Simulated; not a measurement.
# How far PBE-D3(BJ) and r2SCAN+rVV10 part for ZrSe2, Se → S

The parent structure is ZrSe₂ in the CdI2 type structure (space group P-3m1, No. 164; a = 3.735 Å, c = 6.032 Å; layered, stacked along the Cartesian z axis).

(Cell as relaxed with PBE-D3(BJ).)

Levels (PAW): PBE-D3(BJ) (420 eV, spin-orbit coupling left out); r2SCAN+rVV10 (500 eV, no spin-orbit coupling).

Each level relaxes its own structure.

```tsv
base	PBE-D3(BJ)	r2SCAN+rVV10
volume per atom	24.29 Å³	25.61 Å³
lattice parameter a	3.735 Å	3.789 Å
band gap	zero	0.59 eV
```

One thing is altered: full substitution Se → S; the structure is relaxed again.

```csv
quantity,PBE-D3(BJ),r2SCAN+rVV10
smallest direct gap,1.41 eV,1.81 eV
lattice parameter a,3.635 Å,3.674 Å
c/a ratio,1.574,1.595
```

PBE-D3(BJ)'s smallest direct gap lies 0.40 eV below r2SCAN+rVV10's; PBE-D3(BJ)'s lattice parameter a lies 0.0395 Å below r2SCAN+rVV10's (1.1 %); PBE-D3(BJ)'s c/a ratio lies 0.021 below r2SCAN+rVV10's. Neither level is exact; r2SCAN+rVV10 is the comparison here, not a measurement.

No phonon test of stability was made. The final runs are not spin-polarised. Gaps under 0.05 eV, about the width of the smearing, are given as zero. The zero or small gap of ZrSe2 can change with the level of theory.
